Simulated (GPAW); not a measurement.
Checking a run of GPAW on ScCo₂ (Fd-3m, 6 atoms in the cell). The aim is a self-consistent single point with DFT LDA (Perdew-Wang 92), plane waves, GPAW PAW datasets LDA (gpaw-data 1.0.1).

Cell that was meant: a = 4.8757 Å, b = 4.8757 Å, c = 4.8757 Å, α = 60.00°, β = 60.00°, γ = 60.00°.

Part of the input:

```python
atoms.set_initial_magnetic_moments([1.0, 1.0, 3.0, 3.0, 3.0, 3.0])

calc = GPAW(spinpol=True,
            mode={'name': 'pw', 'ecut': 120},
            xc='LDA',
            kpts=(5, 5, 5),
            occupations={'name': 'fermi-dirac', 'width': 0.1},
```

Output, abridged:

```
Input parameters:
  convergence: {forces: 0.001}
  kpts: [5 5 5]
  maxiter: 100
  mode: {ecut: 120,
         name: pw}
  nbands: -14
   [... lines left out ...]
   5 Co     2.585730    2.585730    0.861910    ( 0.0000,  0.0000,  3.0000)

Unit cell:
           periodic     x           y           z      points  spacing
  1. axis:    yes    0.000000    3.447640    3.447640    16     0.2488
  2. axis:    yes    3.447640    0.000000    3.447640    16     0.2488
  3. axis:    yes    3.447640    3.447640    0.000000    16     0.2488

  Lengths:   4.875699   4.875699   4.875699
  Angles:   60.000000  60.000000  60.000000

Effective grid spacing dv^(1/3) = 0.2715
     iter     time        total  log10-change:         magmom
                         energy   eigst   dens  force
iter:   1 --:--:--   161.045253                          +14.0321
iter:   2 --:--:--   250.536251   -0.80  -0.52           +6.0788
iter:   3 --:--:--   307.601502   -0.81  -0.59           +1.1335
iter:   4 --:--:--   348.621464   -1.09  -0.66           -0.7943
iter:   5 --:--:--   444.586942   -0.15  -0.75           -0.2863
   [... 4 lines left out ...]
iter:  10 --:--:--   450.630120   -2.34  -1.73           -0.0000
   [... lines left out ...]
iter:  19 --:--:--   450.729097c  -6.04  -3.55           +0.0000
iter:  20 --:--:--   450.729114c  -7.09  -3.72           +0.0000
iter:  21 --:--:--   450.728917c  -6.31  -3.83           +0.0000
iter:  22 --:--:--   450.728937c  -8.17c -3.71           +0.0000
iter:  23 --:--:--   450.729215c  -5.80  -3.72           +0.0000
iter:  24 --:--:--   450.729208c  -5.89  -3.89           +0.0000
iter:  25 --:--:--   450.729209c  -7.56c -4.40c          +0.0000
iter:  26 --:--:--   450.729243c  -7.02  -4.47c          +0.0000
iter:  27 --:--:--   450.729252c  -7.67c -4.57c -16.16c   +0.0000
Converged after 27 iterations.

Dipole moment: (-26.770751, -26.770751, -26.770751) |e|*Ang

Total magnetic moment: (0.000000, 0.000000, 0.000000)
Local magnetic moments:
   0 Sc ( 0.000000,  0.000000, -0.000000)
   1 Sc ( 0.000000,  0.000000, -0.000000)
   2 Co ( 0.000000,  0.000000,  0.000000)
   3 Co ( 0.000000,  0.000000,  0.000000)
   4 Co ( 0.000000,  0.000000,  0.000000)
   5 Co ( 0.000000,  0.000000,  0.000000)

Energy contributions relative to reference atoms: (reference = -192836.323241)

Kinetic:       -1910.157450
Potential:     +2211.269411
External:        +0.000000
XC:            +149.420744
Entropy (-ST):   -0.241232
Local:           +0.317163
SIC:             +0.000000
--------------------------
Free energy:   +450.608636
Extrapolated:  +450.729252

   [... lines left out ...]
Fermi level: 10.58079
No gap
   [... lines left out ...]
  1 Sc    0.00000   -0.00000    0.00000
  2 Co    0.00000    0.00000    0.00000
  3 Co   -0.00000   -0.00000    0.00000
  4 Co   -0.00000    0.00000    0.00000
  5 Co    0.00000    0.00000    0.00000

Stress tensor:
    17.086395    -0.000000     0.000000
    -0.000000    17.086395     0.000000
     0.000000     0.000000    17.086395
Stress (GPa, Voigt): [2737.5423 2737.5423 2737.5423    0.        0.       -0.    ]
```

Question: Is anything amiss in this input, and did it matter?

Answer: The run is not sound. The fault is a basis or grid far too coarse for these potentials. Far below the cutoff that the potentials were made for, the basis cannot represent the orbitals near the nuclei, and energies, forces and above all the stress go wrong. To fix it, restore the cutoff that the potentials need and check convergence. The run converged in 27 iterations without an error; against the sound input the free energy rises by 83.5 eV/atom, the pressure goes from -13.30 to -2738 GPa and the size of the net moment goes from 0.45 to 0.00 μB/atom.

An input that runs soundly differs in these lines (not the only fix; some lines may just follow from the change or write a value another way):
```diff
-            mode={'name': 'pw', 'ecut': 120},
+            mode={'name': 'pw', 'ecut': 800},
```

With that input, the run converged in 50 iterations: free energy E − TS (from the program's reference atoms) -50.5409 eV; Fermi level (on the code's own zero) 8.79 eV; pressure -13.30 GPa; size of the cell's spin moment 2.70 μB; site moments (μB, in the program's spheres or projections) Sc -0.14, Sc -0.14, Co 0.81, Co 0.81, Co 0.81, Co 0.81 (DFT LDA (Perdew-Wang 92), plane waves, GPAW PAW datasets LDA (gpaw-data 1.0.1)).

On the sound input: the starting cell comes from a database of computed structures (which also holds hypothetical and non-ambient phases and stackings), without a prior relaxation at this level. The magnetic order is the one reached from the typed start; others were not searched systematically. With a pressure of about -13 GPa the cell is away from its equilibrium volume at this level.
